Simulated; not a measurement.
Structure of liquid or glassy (it is in mid-quench) Ta24B8O16 (periodic cell): The frame is taken from the quench, at a set temperature of 2392 K (mean kinetic temperature of the ramp that ends there 2492 K), run with the CHGNet potential and a short-range wall. O atoms were pushed apart under 1.9 Å during the dynamics, to hinder bonds among them. The volume is set by the preparation, not predicted. It is a model cell: composition and starting density were chosen by hand, and all elements were melted together. Formal charges leave 112 electrons over. Levels lie close to the Fermi energy in this frame, and no moments were tried. The stretch lasted under a few ps.

```xyz
48
Lattice="8.6140 0.0000 0.0000 0.0000 8.6140 0.0000 0.0000 0.0000 8.6140" Properties=species:S:1:pos:R:3 pbc="T T T"
Ta     3.6091     1.8097     5.1718
Ta     7.0394     7.7060     0.9771
Ta     7.5970     4.2381     2.8261
Ta     2.2271     4.2171     2.1573
Ta     3.4390     2.2515     8.4296
Ta     0.1234     4.4665     8.3768
Ta     6.6351     1.7163     7.1155
Ta     6.6703     1.7978     4.2686
Ta     4.1501     1.9559     2.2599
Ta     0.4566     7.1120     4.8111
Ta     5.2482     4.6943     1.1533
Ta     0.8239     2.2128     6.7676
Ta     5.5102     4.0966     5.8324
Ta     2.9235     6.0721     7.9154
Ta     7.7377     1.8122     0.9523
Ta     3.9254     7.8670     1.3829
Ta     5.8105     7.4986     6.9874
Ta     1.3419     0.6707     1.2335
Ta     3.1855     8.5325     7.0269
Ta     3.6750     7.0220     4.6404
Ta     1.8642     4.3066     5.4472
Ta     6.2866     7.6186     3.8908
Ta     0.9537     1.8923     3.7072
Ta     0.2670     8.0125     7.2187
B      1.8515     0.1996     5.0922
B      8.3626     0.6119     5.4629
B      4.6748     0.3480     3.5099
B      8.1230     8.6087     2.8869
B      2.4555     8.5822     3.4173
B      1.4140     2.7877     0.2987
B      5.1968     0.5087     5.2654
B      5.2860     0.4090     0.0847
O      0.2248     4.4040     6.3399
O      5.2817     5.9660     4.4666
O      5.9774     2.6843     1.8253
O      5.3106     3.3354     8.0124
O      7.4702     6.2397     6.6480
O      3.1946     5.9212     1.4473
O      3.7815     4.3404     5.8192
O      6.2766     3.6994     4.3410
O      7.1776     4.9581     0.7653
O      5.3884     6.6384     1.7726
O      7.8584     5.8333     3.8877
O      1.3203     7.4018     0.3881
O      0.6224     4.8204     1.7069
O      2.3230     5.3143     3.8797
O      4.2455     4.1166     2.7920
O      5.1534     5.8120     7.8603
```

These are PBE, scalar-relativistic without spin-orbit coupling (plane waves to 420 eV, PAW) values and carry that method's errors. Sampling: one k-point at (1/4, 1/4, 1/4); Fermi-Dirac width 0.1 eV; no spin polarisation. One k-point is coarse where levels lie close to the Fermi energy, as here: forces can move by some tenths of an eV/Å on a denser mesh.

**Question.** What static pressure (without the ions' kinetic part) does the frame have on this sampling and cutoff?

**Answer.** 4.58 GPa

**Question.** Give the forces on the atoms.

**Answer.** 
```
atom     Fx     Fy     Fz
----  -----  -----  -----
Ta1   -2.35   1.44  -0.80
Ta2   -0.18   1.35   0.02
Ta3    0.13   0.04  -0.83
Ta4    4.12  -2.73   0.59
Ta5    2.08   0.31  -1.57
Ta6    1.60  -0.46  -1.25
Ta7   -2.21  -1.35  -0.72
Ta8    1.10  -1.27  -0.01
Ta9   -0.82   2.70   0.71
Ta10   0.50  -0.43  -2.06
Ta11  -2.25  -1.59  -0.74
Ta12  -0.19  -2.67   0.39
Ta13   3.40   2.51   7.95
Ta14   0.41  -0.28   0.37
Ta15  -1.30   0.87   0.92
Ta16  -1.62   1.26   1.33
Ta17   2.04  -1.52  -0.81
Ta18   3.09  -2.15  -0.09
Ta19  -0.25   0.20   0.13
Ta20  -3.02   2.10   0.49
Ta21   0.31   0.80  -1.25
Ta22   1.81  -2.40  -0.88
Ta23  -0.57  -0.21   0.14
Ta24  -0.85  -0.68   3.43
B25    0.61   1.39   0.66
B26   -0.08   0.23  -0.74
B27   -1.10  -0.60   1.63
B28   -0.19   1.14  -0.73
B29    0.55   1.06  -0.48
B30   -1.64  -0.32   0.06
B31    0.63  -3.95   0.95
B32    0.36   0.93  -0.06
O33   -0.73  -1.71   1.36
O34    0.42  -0.75   0.97
O35    2.06   1.16   0.39
O36    0.07  -0.27  -0.92
O37   -0.18   2.21   0.07
O38   -0.25  -0.61  -1.70
O39   -4.76  -0.65   0.12
O40    3.10   0.45  -6.48
O41   -1.80   0.97   1.06
O42    3.28  -0.69   0.96
O43   -0.12  -0.65  -0.74
O44   -0.03  -0.29  -0.99
O45   -3.78   4.16   0.14
O46    0.06   2.55  -0.45
O47    0.24  -0.96  -0.84
O48   -1.70  -0.62   0.29
```
(forces in eV/Å)
